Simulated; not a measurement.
An unnamed-code run: non-magnetic P4/mmm SrVHO2 with a change (isotropic strain +1.20 %); PBEsol/PAW in the unnamed code, without spin-orbit coupling.

Input:

Unnamed-code input:
```yaml
crystal:
  lattice:
    - [3.8894796645, 0, 0]
    - [0, 3.8894796645, 0]
    - [0, 0, 3.6821011301]
  atoms:
    - { symbol: Sr, position: [0.5, 0.5, 0.5] }
    - { symbol: V, position: [0, 0, 0] }
    - { symbol: O, position: [0.5, 0, 0] }
    - { symbol: O, position: [0, 0.5, 0] }
    - { symbol: H, position: [0, 0, 0.5] }
basis: { ecutwfc: 420, ecutrho_ratio: 4, xc_grid: 2, fft_grid_basis: typed }
kpoints: { mp_grid: { grid: [12, 12, 13] } }
hamiltonian:
  xc: pbesol
  dispersion: none
  pseudopotentials: { kind: paw }
scf: { occupations: { method: fermi_dirac, width: 0.05 }, convergence: { dr2_threshold: 0.0000000005 } }
relax: { f_tol: 0.005, max_steps: 50 }
output: { forces: true, stress: true }
checkpoint: { write: state.ck, write_every: 1000 }
```

Output:

```
Relaxation: its limit of steps is 50 (relax.max_steps)
WARN dft: RAYON_NUM_THREADS=2 ignored (pool sized by the plan → 2); use --threads N
Pseudopotentials: kind: paw
Pseudopotential: Sr, paw, valence charge 10
Pseudopotential: V, paw, valence charge 13
Pseudopotential: O, paw, valence charge 6
Pseudopotential: H, paw, valence charge 1
Functional definition: PBEsol
Crystal: 5 atoms, lattice volume = 55.703 Å³
Basis set: ecut = 420 eV, 1101 PW (Γ), exchange–correlation on 54×54×50 points (8 copies of the dense FFT grid, shifted against one another)
Bands: 23, of which v1, the nominal top of the filled ones, is band 18 counted from 1 (17 counted from 0)
Symmetry: 16 space group operations
Space group: P4/mmm (ITA 123), of the structure as read, at distance tolerance 3.8e-5 Å
k-points: 196 of 1872
PAW frozen core: Sr, regenerated for the run's functional, and the local potential with it
PAW frozen core: V, regenerated for the run's functional, and the local potential with it
PAW frozen core: O, regenerated for the run's functional, and the local potential with it
Initial density: superposition of atomic densities (neutral atoms: chi_scale 0, normalization atom), corrected by the library's trained network
Initial wavefunctions: pseudopotential atomic-orbital guess
Eigensolver: davidson
Functional: x = pbesol(κ = 0.804, μ = 0.12345679012345678), c = pbesol(β = 0.046)
SCF iter   1: F=—  HF=-7519.969649 eV  |F-HF|=—  |Δ(HF+E_count)|=         —  Δρ=1.91e-2  dr2=1.68e-1  ethr=1.77e-3  ⟨swp⟩=6.7  Hψ=22594  notcnv=0
all-band conjugate gradients solve this SCF's bands
preconditioner: auto → Kerker (q_TF=auto, 2.537 Å⁻¹)
SCF iter   2: F=—  HF=-7519.939227 eV  |F-HF|=—  |Δ(HF+E_count)|=   3.04e-2  Δρ=7.85e-3  dr2=3.37e-2  ethr=4.66e-4  ⟨swp⟩=2.0  Hψ=6922  notcnv=0
SCF iter   3: F=—  HF=-7519.931854 eV  |F-HF|=—  |Δ(HF+E_count)|=   7.37e-3  Δρ=1.68e-3  dr2=1.86e-3  ethr=9.37e-5  ⟨swp⟩=2.0  Hψ=6912  notcnv=0
SCF iter   4: F=—  HF=-7519.931391 eV  |F-HF|=—  |Δ(HF+E_count)|=   4.63e-4  Δρ=3.19e-4  dr2=8.56e-5  ethr=5.17e-6  ⟨swp⟩=2.0  Hψ=5739  notcnv=0
SCF iter   5: F=—  HF=-7519.931723 eV  |F-HF|=—  |Δ(HF+E_count)|=   3.33e-4  Δρ=1.30e-4  dr2=1.81e-5  ethr=2.38e-7  ⟨swp⟩=2.5  Hψ=6648  notcnv=0
SCF iter   6: F=—  HF=-7519.931718 eV  |F-HF|=—  |Δ(HF+E_count)|=   5.89e-6  Δρ=4.92e-5  dr2=1.90e-6  ethr=5.02e-8  ⟨swp⟩=2.7  Hψ=7683  notcnv=0
SCF iter   7: F=—  HF=-7519.931717 eV  |F-HF|=—  |Δ(HF+E_count)|=   3.46e-7  Δρ=1.58e-5  dr2=1.82e-7  ethr=5.29e-9  ⟨swp⟩=2.5  Hψ=7536  notcnv=0
SCF iter   8: F=—  HF=-7519.931717 eV  |F-HF|=—  |Δ(HF+E_count)|=   8.45e-9  Δρ=3.91e-6  dr2=9.83e-9  ethr=5.06e-10  ⟨swp⟩=2.7  Hψ=7739  notcnv=0
SCF iter   9: F=—  HF=-7519.931717 eV  |F-HF|=—  |Δ(HF+E_count)|=   2.62e-9  Δρ=1.04e-6  dr2=5.43e-10  ethr=2.73e-11  ⟨swp⟩=2.6  Hψ=7126  notcnv=0
SCF iter  10: F=-7519.931717 eV  HF=-7519.931717 eV  |F-HF|=1.55e-11  |Δ(HF+E_count)|=  2.34e-10  Δρ=2.94e-7  dr2=3.40e-11  ethr=1.39e-12  ⟨swp⟩=4.8  Hψ=15444  notcnv=0
SCF 1 converged in 10 iterations: F = -7519.931717 eV  dr2 = 3.40e-11
relax step   1: F+E_penalty+E_count = -7519.93171719 eV  Δ(F+E_penalty+E_count) = +0.000e0 eV  max|allowed force component| = 1.325e-29 eV/Å  Δτ_max = 0.0000 Å  (10 SCF iters, accepted)
the relaxation is at rest under the 16 symmetry operations that the run kept from its start: a minimum is not shown …
SCF converged after 10 iterations
Free energy (F): -7519.931717 eV
Harris-Foulkes:  -7519.931717 eV  (|F-HF|=1.55e-11)
Internal energy: -7519.912210 eV  (E = F + TS)
E sigma→0 (E₀):  -7519.921964 eV
Entropy (-TS):   -0.019507 eV (-3.901 meV/atom)
Fermi energy:    12.243472 eV
--- Per-component energies (eV) ---
  E_band       = -248.905047
  E_kinetic    = 945.916344
  E_local      = -2451.840096  (includes V_loc(G=0)·N_el)
  E_nonlocal   = 255.852245
  E_hartree    = 918.652182
  E_xc         = -457.336653
  E_vxc        = -527.185145  (∫ρ·V_xc dr)
  E_paw        = -4034.822399  (= ΣΔE_a)
  E_vpaw       = -308.956739  (= ΣTr[D̂ρ^β])
  E_aug_tail   = 0.003976  (compensation charges beyond the density's cutoff)
  E_ewald      = -2696.692411
  E_core_change = 0.354602  (= ΣΔE_core)
  E_smearing   = -0.019507  (= −TS)
  E_closure    = 0.000000  (closes the sum)
  Σ components = -7519.931717   (vs F -7519.931717, Δ=0.00e0)
  [band-id]    e_kinetic+e_local+e_nonlocal+2·e_hartree+e_vxc+e_vpaw+e_augmentation_tail = -248.905052   (vs E_band -248.905047, Δ=-4.85e-6)
--- Forces (eV/Å), atoms counted from 1 ---
  atom   1  Sr     0.00000000    -0.00000000     0.00000000
  atom   2  V     -0.00000000     0.00000000     0.00000000
  atom   3  O     -0.00000000     0.00000000     0.00000000
  atom   4  O      0.00000000     0.00000000     0.00000000
  atom   5  H      0.00000000     0.00000000     0.00000000
  max |Σ_I F_I| component: 3.75e-30 eV/Å
--- Stress (GPa, compression-positive) ---
       -6.062938       0.000000       0.000000
        0.000000      -6.062938       0.000000
        0.000000       0.000000      -3.767924
  P = ⅓ Tr σ = -5.2979 GPa (-52.979 kbar)
  The stress holds the Pulay correction. Without it, at fixed plane waves, as pw.x and ABINIT print it: P = -5.8126 GPa
  The stress includes an estimate of the error left by incomplete SCF convergence (largest component 0.0000 GPa).
--- Band table ---
  band table: none
--- Relaxed structure (1 steps of the walk, 1 accepted, 0 SCFs on fresh bases) ---
  F+E_penalty+E_count = -7519.93171719 eV   max|allowed force component| = 1.325e-29 eV/Å
  atoms:
    - { symbol: Sr, position: [0.5, 0.5, 0.49999999999999994] }
    - { symbol: V, position: [0.0, 0.0, 0.0] }
    - { symbol: O, position: [0.5, 0.0, 0.0] }
    - { symbol: O, position: [0.0, 0.5, 0.0] }
    - { symbol: H, position: [0.0, 0.0, 0.49999999999999994] }
```

Stability against distortions was not tested. No Hubbard U is applied, and correlation can decide whether such a compound is a metal. The run is without spin polarisation. The real compound is antiferromagnetic, an order that this cell with one V atom cannot hold and that was not tried, so the energy, stress and metallic state are those of the non-magnetic state. The cell was made from SrVHO2 (space group P4/mmm, No. 123; the known oxide hydride SrVO2H, its cell relaxed with PBEsol) by this change: isotropic strain +1.20 %.
